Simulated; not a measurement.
Take InAs in the zinc blende structure (space group F-43m, No. 216; a = 6.1863 Å) as the base.

(Cell as relaxed with PBE.)

Levels (PAW): PBE (420 eV, no spin-orbit coupling); PBEsol (420 eV, no spin-orbit coupling).

Each level relaxes its own structure.

```json
[
 {"base": "volume per atom", "PBE": "29.59 Å³", "PBEsol": "28.19 Å³"},
 {"base": "lattice parameter a", "PBE": "6.186 Å", "PBEsol": "6.087 Å"},
 {"base": "band gap", "PBE": "zero", "PBEsol": "zero"}
]
```

Perturbation: N takes the place of As on all its sites; the structure is relaxed again.

| quantity | PBE | PBEsol |
|---|---|---|
| lattice parameter a | 5.049 Å | … |
| band gap | zero | … |

What does PBEsol give?


- lattice parameter a, PBEsol: 4.986 Å
- band gap, PBEsol: zero

PBE's lattice parameter a lies 0.0625 Å above PBEsol's (1.3 %); the two agree on the band gap. Neither level is exact; PBEsol is the comparison here, not a measurement.

Stability against distortions was not tested. The final runs are not spin-polarised. This is not the structure that InN has at room temperature and ambient pressure. The zero or small gap of InN and InAs can change with the level of theory.
